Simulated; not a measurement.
Response to strain in BaTiO3

The parent structure is BaTiO₃ in the cubic perovskite structure (space group Pm-3m, No. 221; a = 3.935 Å). Axes: x, y, z lie along the cube axes.

Strains are applied to the cell and any free atomic positions relax.

All numbers come from LDA (PAW, no spin-orbit coupling).

Candidates:
(a) uniaxial strain ε_zz = −0.60 %
(b) uniaxial strain ε_zz = −3.00 %
(c) uniaxial strain ε_zz = −1.20 %

Notes on the quantities. energy relative to the base: free energy F.

Order them by energy relative to the base, lowest first.

(a) uniaxial strain ε_zz = −0.60 % (+0.5 meV/atom), (c) uniaxial strain ε_zz = −1.20 % (+2.0 meV/atom), (b) uniaxial strain ε_zz = −3.00 % (+13 meV/atom)

Stability against distortions was not tested. The final runs are not spin-polarised. Many cubic perovskites are stable only at high temperature; tilts and polar distortions were not tested. This is not the structure that BaTiO3 has at room temperature and ambient pressure.
